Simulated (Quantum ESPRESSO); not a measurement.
Quantum ESPRESSO run on MnTlF3 (Cm, 5 atoms in the cell): self-consistent single point.

Method of the run: LDA (PZ), GBRV 1.5 ultrasoft (LDA) pseudopotentials (plane waves; Quantum ESPRESSO 7.5).

```yaml
crystal:
  lattice:
    - [2.98031, -2.98012, 0.00000]
    - [2.98031, 2.98012, 0.00000]
    - [-0.00185, 0.00000, 4.21252]
  atoms:
    - { symbol: Mn, position: [0.49777, 0.49777, 0.49996], spin: 4.0 }
    - { symbol: Tl, position: [0.99552, 0.99552, 0.99068] }
    - { symbol: F, position: [0.99808, 0.49752, 0.48642] }
    - { symbol: F, position: [0.49752, 0.99808, 0.48642] }
    - { symbol: F, position: [0.50078, 0.50078, 0.98767] }
```
(The spins are starting values, not results.)

Reference input (self-consistent single point, DFT, LDA (PZ), plane waves, GBRV 1.5 ultrasoft (LDA) pseudopotentials): ecutwfc = 50 Ry; ecutrho = 400 Ry; occupations = smearing; smearing = fermi-dirac; degauss = 0.00147 Ry; nspin = 2; potentials = {Mn: mn_lda_v1.5.uspp.F.UPF, Tl: tl_lda_v1.2.uspp.F.UPF, F: f_lda_v1.4.uspp.F.UPF}; K_POINTS = automatic 3 3 3 0 0 0; conv_thr = 1e-10 Ry; mixing_beta = 0.5. This run's input differs from it in these lines:

```diff
@@ -19,2 +19,3 @@
    degauss = 0.00147
+   nbnd = 25
    nspin = 2
```

Output, abridged:

```
     Self-consistent Calculation

     iteration #  1     ecut=    50.00 Ry     beta= 0.50

---- Real-time Memory Report at c_bands before calling an iterative solver
           269 MiB given to the printing process from OS
            81 MiB allocation reported by mallinfo(arena+hblkhd)
------------------

     negative rho (up, down):  2.404E-02 2.405E-02

     total energy              =    -501.57819990 Ry
     estimated scf accuracy    <       0.64930592 Ry

     total magnetization       =     1.00 Bohr mag/cell
     absolute magnetization    =     1.31 Bohr mag/cell

     iteration #  2     ecut=    50.00 Ry     beta= 0.50

   [... lines left out ...]
     absolute magnetization    =     1.29 Bohr mag/cell

     iteration #100     ecut=    50.00 Ry     beta= 0.50

---- Real-time Memory Report at c_bands before calling an iterative solver
           333 MiB given to the printing process from OS
           121 MiB allocation reported by mallinfo(arena+hblkhd)
------------------

     negative rho (up, down):  2.393E-02 2.392E-02

     total energy              =    -501.78319395 Ry
     estimated scf accuracy    <       0.00065111 Ry

     total magnetization       =     1.00 Bohr mag/cell
     absolute magnetization    =     1.29 Bohr mag/cell
     End of self-consistent calculation

     convergence NOT achieved after 100 iterations: stopping

   JOB DONE.
```

The run ended unconverged after 100 iterations. Its moment of 1 Bohr magneton is forced by the band count: 25 bands per spin for 49 electrons leave no room for high-spin Mn. The reference input, with 30 bands by default, converges in 12 iterations to 5 Bohr magnetons per cell.  The full log also holds: “c_bands:  2 eigenvalues not converged”. The full log also holds: “c_bands:  1 eigenvalues not converged”.

The starting cell comes from a database of computed structures (which also holds hypothetical and non-ambient phases and stackings), without a prior relaxation at this level. Its lattice was rescaled by up to half a per cent. One atom was moved a little off its site on purpose. Spin-orbit coupling is off.

Cost on one core of a shared machine: roughly 6 min.
